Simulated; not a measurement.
Consider this model of amorphous La₂₄Al₂₄O₇₂.

```yaml
crystal:
  lattice:
    - [11.35525, 0.03700, 0.07075]
    - [0.03700, 11.45230, 0.26883]
    - [0.07075, 0.26883, 11.53658]
  atoms:
    - { symbol: La, position: [0.39393, 0.03327, 0.36351] }
    - { symbol: La, position: [0.07362, 0.36146, 0.03807] }
    - { symbol: La, position: [0.64391, 0.66532, 0.73330] }
    - { symbol: La, position: [0.06026, 0.09605, 0.33840] }
    - { symbol: La, position: [0.58547, 0.16685, 0.58886] }
    - { symbol: La, position: [0.89002, 0.25390, 0.58708] }
    - { symbol: La, position: [0.09001, 0.49589, 0.45931] }
    - { symbol: La, position: [0.34079, 0.68271, 0.20483] }
    - { symbol: La, position: [0.56376, 0.28999, 0.07837] }
    - { symbol: La, position: [0.18134, 0.65289, 0.71795] }
    - { symbol: La, position: [0.58770, 0.75881, 0.41621] }
    - { symbol: La, position: [0.91099, 0.53878, 0.80144] }
    - { symbol: La, position: [0.34364, 0.49917, 0.94554] }
    - { symbol: La, position: [0.70917, 0.03478, 0.31560] }
    - { symbol: La, position: [0.91815, 0.78272, 0.29028] }
    - { symbol: La, position: [0.39650, 0.50011, 0.53019] }
    - { symbol: La, position: [0.36911, 0.10491, 0.79135] }
    - { symbol: La, position: [0.49463, 0.94784, 0.08067] }
    - { symbol: La, position: [0.32458, 0.35387, 0.26315] }
    - { symbol: La, position: [0.61997, 0.66698, 0.03435] }
    - { symbol: La, position: [0.83721, 0.94023, 0.59049] }
    - { symbol: La, position: [0.18837, 0.80185, 0.43210] }
    - { symbol: La, position: [0.22143, 0.21013, 0.54880] }
    - { symbol: La, position: [0.06465, 0.02366, 0.90113] }
    - { symbol: Al, position: [0.42191, 0.36825, 0.74865] }
    - { symbol: Al, position: [0.86290, 0.24038, 0.87582] }
    - { symbol: Al, position: [0.79786, 0.45675, 0.05334] }
    - { symbol: Al, position: [0.89738, 0.66619, 0.55832] }
    - { symbol: Al, position: [0.65786, 0.36733, 0.83258] }
    - { symbol: Al, position: [0.14086, 0.72130, 0.98705] }
    - { symbol: Al, position: [0.41621, 0.76648, 0.88392] }
    - { symbol: Al, position: [0.29554, 0.15239, 0.08233] }
    - { symbol: Al, position: [0.17764, 0.93143, 0.15380] }
    - { symbol: Al, position: [0.72133, 0.07222, 0.86401] }
    - { symbol: Al, position: [0.66470, 0.29203, 0.35289] }
    - { symbol: Al, position: [0.10915, 0.97261, 0.62980] }
    - { symbol: Al, position: [0.36614, 0.89586, 0.61204] }
    - { symbol: Al, position: [0.55580, 0.52179, 0.25640] }
    - { symbol: Al, position: [0.59303, 0.91175, 0.76663] }
    - { symbol: Al, position: [0.90408, 0.71070, 0.01310] }
    - { symbol: Al, position: [0.79663, 0.51490, 0.31856] }
    - { symbol: Al, position: [0.13221, 0.33382, 0.78177] }
    - { symbol: Al, position: [0.81624, 0.93923, 0.05746] }
    - { symbol: Al, position: [0.66235, 0.48552, 0.54994] }
    - { symbol: Al, position: [0.96568, 0.35166, 0.28852] }
    - { symbol: Al, position: [0.07611, 0.57451, 0.18846] }
    - { symbol: Al, position: [0.88612, 0.82242, 0.81697] }
    - { symbol: Al, position: [0.85302, 0.17472, 0.11750] }
    - { symbol: O, position: [0.21533, 0.84687, 0.63987] }
    - { symbol: O, position: [0.07811, 0.90605, 0.27188] }
    - { symbol: O, position: [0.68784, 0.47166, 0.94377] }
    - { symbol: O, position: [0.82836, 0.13963, 0.75484] }
    - { symbol: O, position: [0.02346, 0.29269, 0.42063] }
    - { symbol: O, position: [0.81297, 0.35738, 0.34561] }
    - { symbol: O, position: [0.98519, 0.79665, 0.49699] }
    - { symbol: O, position: [0.76952, 0.11393, 0.49244] }
    - { symbol: O, position: [0.68061, 0.00604, 0.01380] }
    - { symbol: O, position: [0.99933, 0.91559, 0.73852] }
    - { symbol: O, position: [0.57915, 0.06494, 0.78418] }
    - { symbol: O, position: [0.66198, 0.33842, 0.50578] }
    - { symbol: O, position: [0.61908, 0.85470, 0.62731] }
    - { symbol: O, position: [0.75682, 0.92668, 0.79674] }
    - { symbol: O, position: [0.41634, 0.76716, 0.04145] }
    - { symbol: O, position: [0.27859, 0.28946, 0.80496] }
    - { symbol: O, position: [0.69073, 0.22629, 0.90776] }
    - { symbol: O, position: [0.58808, 0.42293, 0.70081] }
    - { symbol: O, position: [0.25886, 0.38384, 0.45058] }
    - { symbol: O, position: [0.34204, 0.50277, 0.73032] }
    - { symbol: O, position: [0.40992, 0.53847, 0.33114] }
    - { symbol: O, position: [0.30816, 0.89167, 0.22936] }
    - { symbol: O, position: [0.65563, 0.53910, 0.38728] }
    - { symbol: O, position: [0.76507, 0.86012, 0.40934] }
    - { symbol: O, position: [0.87864, 0.10556, 0.97780] }
    - { symbol: O, position: [0.71691, 0.51150, 0.17351] }
    - { symbol: O, position: [0.16520, 0.86941, 0.02008] }
    - { symbol: O, position: [0.18062, 0.06861, 0.72711] }
    - { symbol: O, position: [0.34268, 0.05492, 0.97665] }
    - { symbol: O, position: [0.87496, 0.61382, 0.41319] }
    - { symbol: O, position: [0.85943, 0.31776, 0.02512] }
    - { symbol: O, position: [0.41744, 0.87303, 0.75712] }
    - { symbol: O, position: [0.19196, 0.00184, 0.48106] }
    - { symbol: O, position: [0.92028, 0.54205, 0.01637] }
    - { symbol: O, position: [0.19307, 0.58546, 0.07448] }
    - { symbol: O, position: [0.79109, 0.78584, 0.11651] }
    - { symbol: O, position: [0.79537, 0.69936, 0.89758] }
    - { symbol: O, position: [0.03066, 0.24518, 0.86973] }
    - { symbol: O, position: [0.26797, 0.70578, 0.88742] }
    - { symbol: O, position: [0.81794, 0.36332, 0.77844] }
    - { symbol: O, position: [0.40604, 0.04652, 0.58361] }
    - { symbol: O, position: [0.55159, 0.36358, 0.27278] }
    - { symbol: O, position: [0.01441, 0.58110, 0.62446] }
    - { symbol: O, position: [0.54985, 0.92860, 0.27714] }
    - { symbol: O, position: [0.11460, 0.46765, 0.85293] }
    - { symbol: O, position: [0.23715, 0.61867, 0.52815] }
    - { symbol: O, position: [0.97296, 0.23369, 0.19582] }
    - { symbol: O, position: [0.13519, 0.64698, 0.30735] }
    - { symbol: O, position: [0.71903, 0.21274, 0.19682] }
    - { symbol: O, position: [0.78398, 0.54984, 0.61469] }
    - { symbol: O, position: [0.12322, 0.41713, 0.22976] }
    - { symbol: O, position: [0.15995, 0.08457, 0.12216] }
    - { symbol: O, position: [0.41594, 0.28179, 0.62495] }
    - { symbol: O, position: [0.39949, 0.83345, 0.47691] }
    - { symbol: O, position: [0.02540, 0.70773, 0.88014] }
    - { symbol: O, position: [0.24890, 0.17988, 0.33792] }
    - { symbol: O, position: [0.49235, 0.33886, 0.88439] }
    - { symbol: O, position: [0.56830, 0.83097, 0.89933] }
    - { symbol: O, position: [0.00219, 0.07660, 0.55678] }
    - { symbol: O, position: [0.46861, 0.50010, 0.10843] }
    - { symbol: O, position: [0.55413, 0.68327, 0.22697] }
    - { symbol: O, position: [0.02092, 0.71014, 0.11542] }
    - { symbol: O, position: [0.56285, 0.16291, 0.38946] }
    - { symbol: O, position: [0.84963, 0.74168, 0.68653] }
    - { symbol: O, position: [0.56015, 0.61243, 0.56653] }
    - { symbol: O, position: [0.93770, 0.50549, 0.24204] }
    - { symbol: O, position: [0.42902, 0.14774, 0.16339] }
    - { symbol: O, position: [0.86703, 0.01562, 0.18199] }
    - { symbol: O, position: [0.49021, 0.62695, 0.86799] }
    - { symbol: O, position: [0.27455, 0.30516, 0.06096] }
    - { symbol: O, position: [0.92005, 0.87859, 0.96064] }
    - { symbol: O, position: [0.08259, 0.33495, 0.63959] }
```

Methods: PBE, scalar-relativistic without spin-orbit coupling; r2SCAN, scalar-relativistic without spin-orbit coupling. Neutral PBE cell, which sets geometry, pressure and energy: sampling: a 2×2×2 Γ-centred mesh; Fermi-Dirac width 0.02 eV; no spin polarisation.

Preparation: random packing, a CHGNet melt and quench, and a DFT relaxation. O atoms were pushed apart under 1.9 Å during the dynamics, to hinder bonds among them. The hot cell started wider than the set density and was brought back towards it in steps. It is the lowest in DFT energy of 4 quenches. It is a model cell: composition and starting density were chosen by hand, and all elements were melted together. No dispersion term was used. Its density was set to 5.685 g/cm³ and ended at that value. The quench (nominally 100 K/ps over its main leg) was far faster than any real one, so the model tends to hold more defects than a real film. A cell of this size samples the disorder only roughly. The volume was held where the preparation left it and the shape relaxed.

Problem. Give the pressure, the energy against reference phases and the spacing of the highest filled and lowest empty levels.

Solution. 
```yaml
Pressure on a 2×2×2 Γ-centred mesh: 9.28 GPa
Largest force and stress component on that mesh (the relaxation ran on the zone centre alone): 0.03 eV/Å and 9.3 GPa
Energy relative to rhombohedral LaAlO3 (lowest mix at this level among the phases computed, not always the ambient ones): 0.203 eV/atom
Level gap on a 2×2×2 Γ-centred mesh (PBE): 3.79 eV
Level gap at the zone centre (PBE): 3.79 eV
Level gap at the zone centre (r2SCAN): 4.27 eV
Distance between the nearest levels spread over more than a fifth of the atoms or a third of the atoms of their main element (six at least) (PBE, zone centre): 4.07 eV
```

Problem. At PBE and the zone centre, how localised are the states just below and above the Fermi level (participation number: the atoms over which a state spreads)?

Solution. The highest filled state is spread over 5.7 atoms' worth, largest on O52, with weights by element (charge in smoothed Voronoi cells) O 0.93, La 0.05, Al 0.02. The lowest empty state is spread over 33.6 atoms' worth, largest on La4, with weights by element (charge in smoothed Voronoi cells) La 0.55, O 0.39, Al 0.06.

At PBE the levels at the filled edge of the gap are localised (band-tail or defect states), and the nearest spread-out levels lie 4.1 eV apart at the zone centre.

Cut-offs for bonds: La-La 3.96 Å, La-Al 3.31 Å, La-O 3.14 Å, Al-Al 2.66 Å, Al-O 2.38 Å, O-O 1.58 Å. Two cations that share two anions don't count as bonded, nor two that share one unless they lie closer than La-La 3.85 Å, La-Al 3.22 Å, Al-Al 2.59 Å.

Added carriers, by the program with PBE, scalar-relativistic without spin-orbit coupling on the zone centre alone. Charged cells keep the cell fixed and stand in a uniform background, with no image correction, at a width of 0.01 eV; where the count is odd the moment is locked at 1 μB, unless the neutral cell bore moments. Each starts from the undistorted neutral geometry alone. PBE's self-interaction favours spread-out carriers, so it can miss traps that a hybrid finds.

Problem. What happens at PBE when the cell takes an extra electron and the atoms relax?

Solution. Relaxation lowers the charged cell by 0.33 eV. The largest moves are O72 0.20 Å, O56 0.16 Å, La14 0.16 Å, O60 0.14 Å. The level that holds the added charge spreads over 10.4 atoms' worth, most on La4 (weight 0.20): a partly localised carrier. No bond crosses its cut-off with a change of over 0.15 Å (metal-metal contacts aside). Made neutral again at that geometry, the cell lies +0.58 eV from the neutral start.

Problem. What happens at PBE when the cell takes a hole and the atoms relax?

Solution. Relaxation lowers the charged cell by 0.21 eV. The largest moves are O52 0.16 Å, Al34 0.15 Å, O88 0.13 Å, O62 0.12 Å. The level that was emptied spreads over 4.4 atoms' worth, most on O52 (weight 0.39): a localised (trapped) carrier, which neighbours of that atom can share. No bond crosses its cut-off with a change of over 0.15 Å (metal-metal contacts aside). Made neutral again at that geometry, the cell lies +0.68 eV from the neutral start.
